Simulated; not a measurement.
This concerns the formation energy of Cs2AgBiH6 (Fm-3m) from the elements. Reaction: Bi (R-3m) + Ag (fcc) + 2 Cs (bcc) + 3 H2 (gas) → Cs2AgBiH6 (Fm-3m). The sign is products less reactants. The value is per atom of the solid.

Cs2AgBiH6 (Fm-3m), 10 atoms in the cell; this is a structure built by hand that this text hasn't matched to a measured one, k-point mesh 8×8×8 on the run's own vectors.
```
AgBiCs2H6
1.0
    0.00000     4.39844     4.39844
    4.39844     0.00000     4.39844
    4.39844     4.39844     0.00000
Cs Ag Bi H
2 1 1 6
Direct
  0.25000   0.25000   0.25000
  0.75000   0.75000   0.75000
  0.50000   0.50000   0.50000
  0.00000   0.00000   0.00000
  0.26811   0.73189   0.26811
  0.73189   0.26811   0.73189
  0.26811   0.26811   0.73189
  0.73189   0.73189   0.26811
  0.73189   0.26811   0.26811
  0.26811   0.73189   0.73189
```

Bi (R-3m), 2 atoms in the cell, k-point mesh 16×16×16 on the run's own vectors. Conventional cell: a = 4.580 Å, b = 4.580 Å, c = 12.191 Å, α = 90.00°, β = 90.00°, γ = 120.00°.

Ag (fcc, Fm-3m), 1 atom in the cell, k-point mesh 26×26×26 on the run's own vectors. Conventional cell: a = b = c = 4.1479 Å, α = β = γ = 90.00°.

Cs (bcc, Im-3m), 1 atom in the cell, k-point mesh 14×14×14 on the run's own vectors. Conventional cell: a = b = c = 6.1546 Å, α = β = γ = 90.00°.

An isolated H2 molecule (singlet) in a box of 11 × 11 × 13 Å.

Computed with an electronic-structure code (plane waves, PAW), the program's default PAW set, cutoff 420 eV, 500 eV for r2SCAN. The structures are at rest with PBE; other levels are single points on them, but for the rows marked own geometry. Neutral cells; Fermi-Dirac smearing of at most 0.10 eV in the solids, energies taken to zero width. The lattices are those relaxed with PBE, so at other levels the solids can be strained, which adds to the spread. A dispersion term (D3(BJ), or D4 for r2SCAN) was computed beside these levels and is taken off wherever the name lacks it. Static lattices, no vibrational contributions. No structure search was made; lower ones may exist. Spin-orbit coupling is left out.

Levels: PBE, PBE+D3(BJ), LDA, r2SCAN, r2SCAN+D4, r2SCAN (own geometry).

Do the levels agree on the sign?

uphill: PBE (0.13), PBE+D3(BJ) (0.08), r2SCAN (0.08), r2SCAN+D4 (0.07), r2SCAN (own geometry) (0.09); downhill: LDA (-0.06) (values in eV/atom; within 0.02 eV/atom of zero counts as too close to call). The levels shown span 0.19 eV/atom, from LDA (-0.06) to PBE (0.13). They disagree on the sign.

The program is a quantum-chemistry and plane-wave code.
